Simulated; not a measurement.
Cells marked so need not be the phases stable at ambient conditions, and some may be hypothetical.

The gap is the functional's own, uncorrected, and κ follows it; spin-orbit coupling is left out. Mid-gap values are interpolated between the computed energies.

A. K$_{2}$MgH$_{4}$ (I4/mmm, not sure to be the ambient phase, 7 atoms a cell, 15.0 Å³ an atom), along the normal of (110)
B. SnS₂ (P-3m1, CdI2 type, 3 atoms a cell, 22.6 Å³ an atom), along the normal of (111)
C. BeS (F-43m, zinc blende, not sure to be the ambient phase, 2 atoms a cell, 14.4 Å³ an atom), along the normal of (001)

Task: Rank these by mid-gap decay constant of the slowest evanescent state (highest first), as r2SCAN gives it.

Result: A (0.37 1/Å), C (0.33 1/Å), B (0.18 1/Å)
